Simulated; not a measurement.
Ge, response to strain

Take Ge in the diamond structure (space group Fd-3m, No. 227; a = 5.674 Å) as the base. Axes: x, y, z lie along the cube axes.

Strains are applied to the cell and any free atomic positions relax.

All numbers come from r2SCAN (PAW, without spin-orbit coupling).

Candidates:
(a) uniaxial strain ε_zz = −2.50 %
(b) uniaxial strain ε_zz = −1.00 %
(c) uniaxial strain ε_zz = −1.50 %
(d) uniaxial strain ε_zz = −0.50 %
(e) uniaxial strain ε_zz = −3.00 %

Notes on the quantities. energy relative to the base: free energy F.

Order them by energy relative to the base, lowest first.

(d) uniaxial strain ε_zz = −0.50 % (+0.2 meV/atom), (b) uniaxial strain ε_zz = −1.00 % (+0.9 meV/atom), (c) uniaxial strain ε_zz = −1.50 % (+2.1 meV/atom), (a) uniaxial strain ε_zz = −2.50 % (+5.8 meV/atom), (e) uniaxial strain ε_zz = −3.00 % (+8.4 meV/atom)

Stability against distortions was not tested.
